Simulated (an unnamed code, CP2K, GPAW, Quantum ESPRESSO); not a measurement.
# One structure in several programs: Se (P3_121, 3 atoms in the cell)

Relaxation of cell and atoms.

```
Se
1.0
    2.21035    -3.82843     0.00000
    2.21035     3.82843     0.00000
    0.00000     0.00000     5.00742
Se
3
Direct
  0.00000   0.22500   0.66667
  0.77500   0.77500   0.00000
  0.22500   0.00000   0.33333
```

Shared settings, as the unnamed code writes them: kpoints.mp_grid.grid = 6 6 5; scf.occupations.method = fermi_dirac; scf.occupations.width = 0.01 eV. Potentials and cutoffs stand in the table.

```tsv
code	model	final volume (Å³/atom)	gap on the mesh (eV)	cutoff
Quantum ESPRESSO	PBE, SSSP 1.1.2 efficiency (PBE) pseudopotentials	29.52	1.420	40 Ry
GPAW	PBE, GPAW PAW datasets PBE (gpaw-data 1.0.1)	28.88	1.334	550 eV
unnamed code	PBE, default PAW files	29.87	1.446	default
CP2K	PBE, GPW, DZVP-MOLOPT-SR-GTH basis, GTH-PBE potentials (GTH_POTENTIALS)	28.92	1.310	grid 400 Ry
```

Gaps are read on the mesh.

The spread over the programs that give each value: final volume within 0.99 Å³/atom; gap on the mesh within 0.136 eV. Each gap belongs to that program's own relaxed cell. The relaxations stopped at different residual stresses: GPAW's at components of about 0.1 GPa, the others' below 0.04 GPa. Trigonal selenium is soft between its chains, so part of the spread in volume and gap can come from this looser stop and not from the potentials or bases.

CP2K uses small atom-centred bases, whose incompleteness enters pressures, forces and empty levels differently from a plane-wave cutoff. The programs treat the finite-basis stress differently while the cell relaxes: the unnamed code adds an estimate of it.

The starting cell has typed, rounded lattice constants, without a prior relaxation at this level. Its lattice was rescaled by a random factor within 2.5 % of one.

Left out of this page: SIESTA (failed or unconverged).

Keys are those of the unnamed code.
